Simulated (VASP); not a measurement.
# La2O3: energy against strain

La2O3 (a-type, P-3m1, 16.605 Å³/atom and stress up to 0.18 GPa in the relaxed cell, c along z) under an equal strain ε along x and y, with z held. PBE in VASP (plane waves, PAW), 600 eV, 10×10×6 Γ-centred mesh, Gaussian smearing 0.05 eV; ions are relaxed, or left where forces stay under 0.02 eV/Å, within the symmetry of each cell.

Here s stands for strain and y for E less E0.

| strain (%) | E less E0 (meV/atom) |
|---|---|
| -3.00 | ? |
| -1.50 | 8.10 |
| -1.00 | 3.63 |
| 0.00 | 0.00 |
| 1.00 | 2.89 |
| 1.50 | 6.63 |

Question: Fit y against s with a parabola, and predict the withheld value at s = -3.00.

Answer: Least squares gives y = -0.008 - 0.4531·s + 3.2755·s². Residuals (row less fit): 0.058, -0.091, 0.008, 0.076, -0.052; standard error 0.100 (degrees of freedom: 2). Twice the quadratic coefficient over the volume, 2 × 3.2755 meV × 10⁴ × 0.1602 / 16.605 Å³, is the elastic constants 2(C11 + C12) = 632 ± 10 GPa (± standard error of the fit, which holds the terms cut off). At the withheld row, y = -0.008 - 0.4531 × (-3.0) + 3.2755 × (-3.0)² = 30.831 meV/atom. The calculation gives 32.96 meV/atom, 2.129 meV/atom above the prediction (6.5 % of the range of y in the table). The row lies outside the fitted rows, so this is an extrapolation. From the scatter of the fitted rows alone, a prediction at this place has a standard error of 0.434 meV/atom, so the miss is 4.9 times that.

A polynomial of degree 3 through the 10 other runs of the series gives 32.93 there, so most of the miss is curvature that the fit leaves out. Rows are the converged runs of the series near zero and its far end, less any whose ions stayed unrelaxed beside relaxed ones; series whose fitted rows scatter by over a few per cent of the range, as at a crossing or softening among them, aren't shown in this form. Most that stay on the fit to the last digits aren't either.
